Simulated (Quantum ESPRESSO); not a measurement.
Input and output of a self-consistent single point for MnAs (P6_3/mmc, 4 atoms in the cell) (Quantum ESPRESSO).

Method: PBE, GBRV 1.5 ultrasoft (PBE) pseudopotentials (plane waves; Quantum ESPRESSO).

The change in words: lattice scaled by 0.98. Reference geometry:
```
CELL_PARAMETERS angstrom
      3.70738     0.00000     0.00000
     -1.85369     3.21069     0.00000
      0.00000     0.00000     5.65507
ATOMIC_POSITIONS crystal
  Mn 0.00000 0.00000 0.00000
  Mn 0.00000 0.00000 0.50000
  As 0.66667 0.33333 0.75000
  As 0.33333 0.66667 0.25000
```
Moments meant for the start (each program seeds them in its own way; μB, in the order of the atoms Mn Mn As As): 4.0 4.0 0.0 0.0.

Reference input (self-consistent single point, DFT, PBE, plane waves, GBRV 1.5 ultrasoft (PBE) pseudopotentials): ecutwfc = 50 Ry; ecutrho = 400 Ry; occupations = smearing; smearing = fd; degauss = 0.0073499 Ry; nspin = 2; potentials = {Mn: mn_pbe_v1.5.uspp.F.UPF, As: as_pbe_v1.uspp.F.UPF}; K_POINTS = automatic 7 7 4 0 0 0; conv_thr = 1e-11 Ry; mixing_beta = 0.3. This run's input differs from it in these lines:

```diff
@@ -11,4 +11,4 @@
   ibrav = 4
-  A = 3.70738200
-  C = 5.65506600
+  A = 3.63323403
+  C = 5.54196500
   nat = 4
@@ -32,5 +32,5 @@
 Mn    0.00000000    0.00000000    0.00000000
-Mn    0.00000000    0.00000000    0.76267646
-As    0.50000000    0.28867514    1.14401470
-As    0.00000000    0.57735027    0.38133823
+Mn    0.00000000    0.00000000    0.76267658
+As    0.50000000    0.28867514    1.14401487
+As    0.00000000    0.57735027    0.38133829
 K_POINTS automatic
```

Output, abridged:

```
     Self-consistent Calculation

     iteration #  1     ecut=    50.00 Ry     beta= 0.30

---- Real-time Memory Report at c_bands before calling an iterative solver
           235 MiB given to the printing process from OS
            94 MiB allocation reported by mallinfo(arena+hblkhd)
------------------

     total energy              =    -502.35675673 Ry
     estimated scf accuracy    <       2.37968076 Ry

     total magnetization       =     6.00 Bohr mag/cell
     absolute magnetization    =     6.41 Bohr mag/cell

     iteration #  2     ecut=    50.00 Ry     beta= 0.30

   [... lines left out ...]
     absolute magnetization    =     6.40 Bohr mag/cell

     iteration # 21     ecut=    50.00 Ry     beta= 0.30

---- Real-time Memory Report at c_bands before calling an iterative solver
           318 MiB given to the printing process from OS
           138 MiB allocation reported by mallinfo(arena+hblkhd)
------------------

     Magnetic moment per site  (integrated on atomic sphere of radius R)
     atom   1 (R=0.285)  charge= 13.3220  magn=  2.8572
     atom   2 (R=0.285)  charge= 13.3220  magn=  2.8572
     atom   3 (R=0.285)  charge=  2.8924  magn= -0.1120
     atom   4 (R=0.285)  charge=  2.8924  magn= -0.1120
     End of self-consistent calculation

     the Fermi energy is    12.2693 ev

!    total energy              =    -503.03137945 Ry
     estimated scf accuracy    <          5.7E-13 Ry
     smearing contrib. (-TS)   =      -0.00656788 Ry
     internal energy E=F+TS    =    -503.02481158 Ry

     total magnetization       =     5.69 Bohr mag/cell
     absolute magnetization    =     6.40 Bohr mag/cell

     convergence has been achieved in  21 iterations

     Forces acting on atoms (cartesian axes, Ry/au):

     atom    1 type  1   force =     0.00000000   -0.00000000   -0.00000000
   [... zero for the other atoms too ...]

     Total force =     0.000000     Total SCF correction =     0.000000

          total   stress  (Ry/bohr**3)                   (kbar)     P=       11.48
   0.00010221   0.00000000  -0.00000000           15.04        0.00       -0.00
   0.00000000   0.00010221   0.00000000            0.00       15.04        0.00
  -0.00000000   0.00000000   0.00002969           -0.00        0.00        4.37

   JOB DONE.
```

The run converged in 21 iterations. Against the reference run the free energy falls by 3.9 meV/atom, the pressure goes from -2.56 to 1.15 GPa and the size of the net moment goes from 1.56 to 1.42 μB/atom.

The starting cell comes from a database of computed structures (which also holds hypothetical and non-ambient phases and stackings), without a prior relaxation at this level. Its lattice was rescaled by a random factor within 2.5 % of one. For this run, on top of that: lattice scaled by 0.98. The magnetic order is the one reached from the typed start; others were not searched systematically.

Cost on one core of a shared machine: roughly 2 min.
